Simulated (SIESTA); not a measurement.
# Several settings converged on InN (P3m1, 4 atoms in the cell)

```
CELL_PARAMETERS angstrom
      1.76115    -3.05040     0.00000
      1.76115     3.05040     0.00000
      0.00000     0.00000     5.67150
ATOMIC_POSITIONS crystal
  In 0.66667 0.33333 0.50882
  In 0.33333 0.66667 0.00000
  N  0.66667 0.33333 0.87900
  N  0.33333 0.66667 0.37900
```

Base method: GGA PBE, numerical atomic orbitals DZP, PseudoDojo PBE standard norm-conserving potentials (rewritten from UPF to PSML) (SIESTA).

Base settings: XC.functional = GGA; XC.authors = PBE; potentials = PseudoDojo PBE standard; PAO.BasisSize = DZP; PAO.EnergyShift = 0.01 Ry; MeshCutoff = 300 Ry; kgrid.MonkhorstPack = 3 3 2; OccupationFunction = FD; ElectronicTemperature = 50 meV; MaxSCFIterations = 150.

Core times come from one kind of shared machine, to one figure; runs under 30 s give none.

**The cutoff for other potential files**

Level: DFT, GGA PBE, numerical atomic orbitals DZP, PseudoDojo PBE stringent norm-conserving potentials (rewritten from UPF to PSML).

In this ladder: pseudopotentials = PseudoDojo PBE stringent.

The second cell is the first with its lattice scaled by 0.98.

The k-point mesh stays at the base's, so the ladder's end is converged at best in this setting alone.

Only quantities that move along the ladder and can be compared are tabulated.

| MeshCutoff | free energy less the last step's (meV/atom) | energy of the compressed cell less the first (meV/atom) | largest difference of a force vector from the last step's (eV/Å) | core time / last (rough) |
|---|---|---|---|---|
| 135 Ry (137 Ry used) | -5.48 | 44.50 | 0.011 | – |
| 165 Ry (171 Ry used) | -4.52 | 44.38 | 0.011 | – |
| 210 Ry (215 Ry used) | -1.15 | 44.05 | 0.006 | – |
| 255 Ry (267 Ry used) | -0.94 | 44.05 | 0.014 | 0.3 |
| 300 Ry (304 Ry used) | -0.70 | 44.15 | 0.011 | 0.3 |
| 360 Ry (385 Ry used) | -0.26 | 44.13 | 0.008 | 0.5 |
| 450 Ry (475 Ry used) | -0.10 | 44.09 | 0.006 | 0.7 |
| 600 Ry (684 Ry used) | 0.00 | 44.18 | 0.000 | 1 |

Coarsest MeshCutoff that holds the forces within 0.005 eV/Å: not settled: the last two steps still differ by 0.006 eV/Å, over half the tolerance, so the ladder does not show it.

Coarsest MeshCutoff that holds the free energy within 2 meV/atom of the last step, with all finer ones: 210 Ry (215 Ry used); the step before is off by 4.5 meV/atom.

The energy difference between the two cells stays within 1 meV/atom of the last step's from 135 Ry on, the total only from 255 Ry on: much of the error is common to both cells and cancels.

**The setting basis size**

Level: DFT, GGA PBE, numerical atomic orbitals TZP, PseudoDojo PBE standard norm-conserving potentials (rewritten from UPF to PSML).

Moved along: PAO.BasisSize.

The second cell is the first with its lattice scaled by 0.98.

The mesh stays at the base's, so the ladder's end is converged at best in this setting alone.

The sets are ordered by size and need not be nested.

Only quantities that move along the ladder and can be compared are tabulated.

```csv
basis (functions),energy of the compressed cell less the first (meV/atom),pressure (GPa),largest difference of a force vector from the last step's (eV/Å)
SZ (26),103.37,12.78,0.174
DZ (42),89.43,11.28,0.034
SZP (46),93.43,11.60,0.116
DZP (62),84.32,10.03,0.037
TZP (78),77.67,8.81,0.000
```

Coarsest basis (functions) that holds the energy of the compressed cell less the first within 2 meV/atom: not settled: the last two steps still differ by 6.7 meV/atom, over half the tolerance, so the ladder does not show it.

Coarsest basis (functions) that holds the forces within 0.02 eV/Å: not settled: the last two steps still differ by 0.037 eV/Å, over half the tolerance, so the ladder does not show it.

Coarsest basis (functions) that holds the pressure within 1 GPa: not settled: the last two steps still differ by 1.2 GPa, over half the tolerance, so the ladder does not show it.

On the base run: the starting cell has typed, rounded lattice constants, without a prior relaxation at this level. Its lattice was rescaled by up to half a per cent. One atom was moved a little off its site on purpose. Values carry the incompleteness of an atom-centred basis. In the base run, with a pressure of about 10 GPa the cell is away from its equilibrium volume at this level. The run gives no clean gap (levels at the Fermi energy touch, overlap or are partly filled at this smearing), which alone does not show that the compound is a metal. Without a gap this mesh is coarse (it stands for a supercell whose shortest vector is 11 Å).

Left out of this page: 1 run of the series failed or unconverged.
